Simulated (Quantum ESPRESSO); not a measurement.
## Worked example: self-consistent single point of AlRh (P4mm, 2 atoms in the cell) in Quantum ESPRESSO

Level of theory: LDA (PZ), PSlibrary ultrasoft (LDA, semicore) pseudopotentials (plane waves; Quantum ESPRESSO).

This input was run:

```fortran
&control
   calculation = 'scf'
   prefix = 'run'
   outdir = './out'
   pseudo_dir = './'
   tprnfor = .true.
   tstress = .true.
/
&system
   ibrav = 0
   nat = 2
   ntyp = 2
   ecutwfc = 60
   ecutrho = 420
   occupations = 'smearing'
   smearing = 'gaussian'
   degauss = 0.0073499
/
&electrons
   conv_thr = 1.0d-9
/
ATOMIC_SPECIES
Al    26.9815  Al.pz-n-rrkjus_psl.1.0.0.UPF
Rh   102.9055  Rh.pz-spn-rrkjus_psl.1.0.0.UPF
CELL_PARAMETERS angstrom
   2.9922070000     0.0000000000     0.0000000000
   0.0000000000     2.9922070000     0.0000000000
   0.0000000000     0.0000000000     2.9922070000
ATOMIC_POSITIONS angstrom
Al    0.0000000000    0.0000000000    0.0499997790
Rh    1.4961035000    1.4961035000    1.4961035000
K_POINTS automatic
7 7 7  0 0 0
```

The program printed (abridged):

```
     file Rh.pz-spn-rrkjus_psl.1.0.0.UPF: wavefunction(s)  4S 5S renormalized
     Message from routine setup:
     using ibrav=0 with symmetry is DISCOURAGED, use correct ibrav instead
     G-vector sticks info
     --------------------
     sticks:   dense  smooth     PW     G-vecs:    dense   smooth      PW
     Sum        1085     609    185                26193    11363    1935

     bravais-lattice index     =            0
     lattice parameter (alat)  =       5.6545  a.u.
     unit-cell volume          =     180.7888 (a.u.)^3
     number of atoms/cell      =            2
     number of atomic types    =            2
     number of electrons       =        20.00
     number of Kohn-Sham states=           14
     kinetic-energy cutoff     =      60.0000  Ry
     charge density cutoff     =     420.0000  Ry
     scf convergence threshold =      1.0E-09
     mixing beta               =       0.7000
     number of iterations used =            8  plain     mixing
     Exchange-correlation= LDA
                           (   1   1   0   0   0   0   0)

     crystal axes: (cart. coord. in units of alat)
               a(1) = (   1.000000   0.000000   0.000000 )
               a(2) = (   0.000000   1.000000   0.000000 )
               a(3) = (   0.000000   0.000000   1.000000 )

     reciprocal axes: (cart. coord. in units 2 pi/alat)
               b(1) = (  1.000000  0.000000  0.000000 )
               b(2) = (  0.000000  1.000000  0.000000 )
               b(3) = (  0.000000  0.000000  1.000000 )

     ./Al.pz-n-rrkjus_psl.1.0.0.UPF
     Pseudo is Ultrasoft + core correction, Zval =  3.0
     Using radial grid of 1135 points,  6 beta functions with:
     Q(r) pseudized with 0 coefficients

     ./Rh.pz-spn-rrkjus_psl.1.0.0.UPF
     Pseudo is Ultrasoft + core correction, Zval = 17.0
     Using radial grid of 1233 points,  6 beta functions with:
     Q(r) pseudized with 0 coefficients

     atomic species   valence    mass     pseudopotential
     Al                3.00    26.98150     Al( 1.00)
     Rh               17.00   102.90550     Rh( 1.00)

      8 Sym. Ops. (no inversion) found

   Cartesian axes

     site n.     atom                  positions (alat units)
         1        Al     tau(   1) = (   0.0000000   0.0000000   0.0167100  )
         2        Rh     tau(   2) = (   0.5000000   0.5000000   0.5000000  )

     number of k points=    40  Gaussian smearing, width (Ry)=  0.0073
                       cart. coord. in units 2pi/alat
        k(    1) = (   0.0000000   0.0000000   0.0000000), wk =   0.0058309
        k(    2) = (   0.0000000   0.0000000   0.1428571), wk =   0.0116618
        k(    3) = (   0.0000000   0.0000000   0.2857143), wk =   0.0116618
   [... 37 lines left out ...]

     Dense  grid:    26193 G-vectors     FFT dimensions: (  40,  40,  40)

     Smooth grid:    11363 G-vectors     FFT dimensions: (  27,  27,  27)

     Initial potential from superposition of free atoms

     starting charge      19.9976, renormalised to      20.0000

     Self-consistent Calculation

     iteration #  1     ecut=    60.00 Ry     beta= 0.70
     Davidson diagonalization with overlap
     ethr =  1.00E-02,  avg # of iterations =  4.4

     Threshold (ethr) on eigenvalues was too large:
     Diagonalizing with lowered threshold

     Davidson diagonalization with overlap
     ethr =  5.33E-04,  avg # of iterations =  1.6

     total energy              =    -231.80366228 Ry
     estimated scf accuracy    <       0.10187402 Ry

     iteration #  2     ecut=    60.00 Ry     beta= 0.70
     Davidson diagonalization with overlap
     ethr =  5.09E-04,  avg # of iterations =  2.2

     total energy              =    -231.80001628 Ry
     estimated scf accuracy    <       0.28094306 Ry

     iteration #  3     ecut=    60.00 Ry     beta= 0.70
     Davidson diagonalization with overlap
     ethr =  5.09E-04,  avg # of iterations =  2.0

     total energy              =    -231.85093837 Ry
     estimated scf accuracy    <       0.00146364 Ry

   [... 3 blocks of this kind left out ...]

     iteration #  7     ecut=    60.00 Ry     beta= 0.70
     Davidson diagonalization with overlap
     ethr =  1.16E-09,  avg # of iterations =  3.2

     total energy              =    -231.85122322 Ry
     estimated scf accuracy    <       0.00000002 Ry

     iteration #  8     ecut=    60.00 Ry     beta= 0.70
     Davidson diagonalization with overlap
     ethr =  1.18E-10,  avg # of iterations =  2.2

     End of self-consistent calculation

          k = 0.0000 0.0000 0.0000 (  1365 PWs)   bands (ev):

   -62.0380 -29.9557 -29.9557 -29.9541   5.9072  11.7566  11.7592  14.9630
    14.9667  14.9667  21.5948  21.5948  21.5985  26.2314

          k = 0.0000 0.0000 0.1429 (  1402 PWs)   bands (ev):

   -62.0362 -29.9810 -29.9535 -29.9535   6.2854  11.8680  11.8710  14.6191
    14.6191  15.0008  19.9023  22.2555  22.2555  25.6438

   [... 38 blocks of this kind left out ...]

     the Fermi energy is    16.5609 ev

!    total energy              =    -231.85122323 Ry
     estimated scf accuracy    <          5.5E-10 Ry
     smearing contrib. (-TS)   =      -0.00019675 Ry
     internal energy E=F+TS    =    -231.85102648 Ry

     The total energy is F=E-TS. E is the sum of the following terms:
     one-electron contribution =     -93.18015154 Ry
     hartree contribution      =      57.59210195 Ry
     xc contribution           =     -32.27669494 Ry
     ewald contribution        =    -163.98628196 Ry

     convergence has been achieved in   8 iterations

     Forces acting on atoms (cartesian axes, Ry/au):

     atom    1 type  1   force =     0.00000000    0.00000000   -0.01060915
     atom    2 type  2   force =     0.00000000    0.00000000    0.01060915

     Total force =     0.015004     Total SCF correction =     0.000086

          total   stress  (Ry/bohr**3)                   (kbar)     P=      -93.64
  -0.00063468   0.00000000   0.00000000          -93.36        0.00        0.00
   0.00000000  -0.00063468   0.00000000            0.00      -93.36        0.00
   0.00000000   0.00000000  -0.00064022            0.00        0.00      -94.18

   JOB DONE.
```

The run converged in 8 iterations.

The starting cell comes from a database of computed structures (which also holds hypothetical and non-ambient phases and stackings), without a prior relaxation at this level. Its lattice was rescaled by up to half a per cent. One atom was moved a little off its site on purpose. Spin polarisation is off. With a pressure of about -9 GPa the cell is away from its equilibrium volume at this level.
